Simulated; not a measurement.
Base system: CdGa₂Te₄ (space group I-4, No. 82; a = 6.105 Å, c = 11.788 Å). Axes: x, y, z lie along a, b, c of the conventional cell.

All numbers come from an electronic-structure code, PBEsol, PAW, cutoff 420 eV, spin-orbit coupling left out.

Before the change:

The valley order comes out as Γ 1.13 eV; M (1/2, 1/2, 1/2) 1.14 eV; X (0, 0, 1/2) 1.25 eV.

Modification: tensor shear ε_xz = +0.40 % (engineering shear γ = 0.0080), atoms relaxed at fixed cell.

**Question.** Estimate the effect on the valley order.

**Answer.** The valley order (the lowest conduction-band minima on the path, energy above the VBM, named in the base's zone) changes from Γ 1.13 eV; M (1/2, 1/2, 1/2) 1.14 eV; X (0, 0, 1/2) 1.25 eV to Γ 1.12 eV; M (1/2, 1/2, 1/2) 1.14 eV; X (0, 0, 1/2) 1.23 eV; X (1/2, 1/2, 0) 1.24 eV.

**Question.** How does this affect the stress?

**Answer.** The stress (xx, yy, zz, yz, xz, xy; compression positive) comes out as (-0.01, -0.01, 0.01, 0.00, -0.20, 0.00) GPa.

**Question.** Estimate the effect on the energy relative to the base.

**Answer.** The energy hardly moves.

With Te present, leaving out spin-orbit coupling can change the band edges. The levels and masses belong to the bands next to the band gap. The cells carry an imposed strain or load. Stability against distortions was not tested.
